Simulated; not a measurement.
A self-consistent single point of TlBr (P4mm, 2 atoms in the cell) with the unnamed code.

Computed with PBEsol, default PAW files made with PBE (plane waves; the unnamed code).

```
CELL_PARAMETERS angstrom
      4.00197     0.00000     0.00000
      0.00000     4.00197     0.00000
      0.00000     0.00000     4.00197
ATOMIC_POSITIONS crystal
  Tl 0.00000 0.00000 0.01249
  Br 0.50000 0.50000 0.50000
```

Reference input (self-consistent single point, DFT, PBEsol, plane waves, default PAW files made with PBE): basis.ecutwfc = 30.9 Ry; kpoints.mp_grid.grid = 6 6 6; hamiltonian.xc = pbesol; hamiltonian.pseudopotentials = {kind: paw} (the program's default PAW files); scf.occupations.method = fermi_dirac; scf.occupations.width = 0.0007 Ry. This run's input differs from it in these lines:

Unnamed-code input:
```diff
@@ -10,3 +10,3 @@
 basis:
-  ecutwfc: 30.9 Ry
+  ecutwfc: 15.4 Ry
 kpoints:
```

The program printed (abridged):

```
SCF iter   1: F=—  HF=-14029.957741 eV  |F-HF|=—  |Δ(HF+E_count)|=         —  Δρ=3.57e-2  dr2=4.81e-1  ethr=1.77e-3  ⟨swp⟩=6.9  Hψ=3062  notcnv=0
all-band conjugate gradients solve this SCF's bands
preconditioner: auto → Resta (q_TF=auto, 2.247 Å⁻¹)
SCF iter   2: F=—  HF=-14029.711778 eV  |F-HF|=—  |Δ(HF+E_count)|=   2.46e-1  Δρ=1.41e-2  dr2=5.53e-2  ethr=1.77e-3  ⟨swp⟩=2.0  Hψ=1363  notcnv=0
SCF iter   3: F=—  HF=-14029.689023 eV  |F-HF|=—  |Δ(HF+E_count)|=   2.28e-2  Δρ=2.30e-3  dr2=1.58e-3  ethr=2.77e-4  ⟨swp⟩=2.0  Hψ=1050  notcnv=0
SCF iter   4: F=—  HF=-14029.690043 eV  |F-HF|=—  |Δ(HF+E_count)|=   1.02e-3  Δρ=2.42e-4  dr2=5.31e-5  ethr=7.90e-6  ⟨swp⟩=2.0  Hψ=881  notcnv=0
SCF iter   5: F=—  HF=-14029.689151 eV  |F-HF|=—  |Δ(HF+E_count)|=   8.92e-4  Δρ=3.03e-5  dr2=7.11e-7  ethr=2.66e-7  ⟨swp⟩=2.4  Hψ=899  notcnv=0
SCF iter   6: F=-14029.689152 eV  HF=-14029.689152 eV  |F-HF|=1.91e-8  |Δ(HF+E_count)|=   3.43e-7  Δρ=1.25e-5  dr2=8.09e-8  ethr=5.00e-10  ⟨swp⟩=6.1  Hψ=2872  notcnv=0
SCF 1 converged in 6 iterations: F = -14029.689152 eV  dr2 = 8.09e-8
Free energy (F): -14029.689152 eV
Internal energy: -14029.689152 eV  (E = F + TS)
E sigma→0 (E₀):  -14029.689152 eV
Fermi energy:    5.692921 eV
--- Forces (eV/Å), atoms counted from 1 ---
  atom   1  Tl     0.00000000     0.00000000     0.00544853
  atom   2  Br     0.00000000     0.00000000    -0.00544924
--- Stress (GPa, compression-positive) ---
       -1.865286       0.000000      -0.000000
        0.000000      -1.865286       0.000000
       -0.000000       0.000000      -1.853333
  P = ⅓ Tr σ = -1.8613 GPa (-18.613 kbar)
  The stress holds the Pulay correction. Without it, at fixed plane waves, as pw.x and ABINIT print it: P = -50.4070 GPa
```

The run converged in 6 iterations. Against the reference run the free energy goes up by 1.99 eV/atom, the pressure goes from -1.48 to -1.86 GPa, the largest force goes from 0.001 to 0.005 eV/Å and the gap on the mesh goes from 1.774 to 1.923 eV.

The starting cell has typed, rounded lattice constants, without a prior relaxation at this level. Its lattice was rescaled by up to half a per cent. One atom was moved a little off its site on purpose. Spin-orbit coupling is off. The unnamed code's pressure includes its estimate of the finite-basis (Pulay) stress. Without the estimate this run gives -50.41 GPa. The cutoff lies below the one recommended for these files.
